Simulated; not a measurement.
Pair distribution function (C-Si) of SiC (zinc blende; 3C polytype), cell Si32C32, started from the crystal, held near 7 GPa [in the run: it stayed crystalline; mean temperature 311 K (target 300 K); density 3.25 g/cm³; Γ point only, which a denser mesh shifts by -0.3 GPa in pressure and 0.04 eV/Å in forces], from MD at 311 K. Level of theory: PBE (plane waves, PAW). Volume per atom 10.24 Å³, mean pressure 7.1 GPa.

```
r (Å) | g(r)
     1.14 |  0.00
     1.18 |  0.00
     1.22 |  0.00
     1.26 |  0.00
     1.30 |  0.00
     1.34 |  0.00
     1.38 |  0.00
     1.42 |  0.00
     1.46 |  0.00
     1.50 |  0.00
     1.54 |  0.00
     1.58 |  0.00
     1.62 |  0.00
     1.66 |  0.00
     1.70 |  0.00
     1.74 |  0.02
     1.78 | # 0.69
     1.82 | ############ 6.45
     1.86 | ############################## 16.3
     1.90 | ############################ 15.2
     1.94 | ########### 6.17
     1.98 | ## 1.09
     2.02 |  0.11
     2.06 |  0.00
     2.10 |  0.00
     2.14 |  0.00
     2.18 |  0.00
     2.22 |  0.00
     2.26 |  0.00
     2.30 |  0.00
     2.34 |  0.00
     2.38 |  0.00
     2.42 |  0.00
     2.46 |  0.00
     2.50 |  0.00
     2.54 |  0.00
     2.58 |  0.00
     2.62 |  0.00
     2.66 |  0.00
     2.70 |  0.00
     2.74 |  0.00
     2.78 |  0.00
     2.82 |  0.00
     2.86 |  0.00
     2.90 |  0.00
     2.94 |  0.00
     2.98 |  0.00
     3.02 |  0.00
     3.06 |  0.00
     3.10 |  0.00
     3.14 |  0.00
     3.18 |  0.00
     3.22 |  0.00
     3.26 |  0.00
     3.30 |  0.00
     3.34 |  0.00
     3.38 |  0.01
     3.42 |  0.16
     3.46 | ## 0.83
     3.50 | ##### 2.67
     3.54 | ########### 6.20
     3.58 | ################# 9.09
     3.62 | ################# 9.04
     3.66 | ########### 6.09
     3.70 | ##### 2.69
     3.74 | # 0.77
     3.78 |  0.13
     3.82 |  0.02
     3.86 |  0.00
     3.90 |  0.00
     3.94 |  0.00
     3.98 |  0.00
     4.02 |  0.00
     4.06 |  0.00
     4.10 |  0.00
     4.14 |  0.00
     4.18 |  0.00
     4.22 |  0.00
     4.26 |  0.00
     4.30 |  0.00
```

Task: State where the first shell ends and the number of neighbours in it.

Result: g is nil from 2.1 to 3.3 Å, so any cut there serves; 4.0 Si round each C and 4.0 C round each Si in the shell, from n = 4πρ∫r²g(r)dr, with ρ the number density of the neighbouring species alone (half that of all atoms).
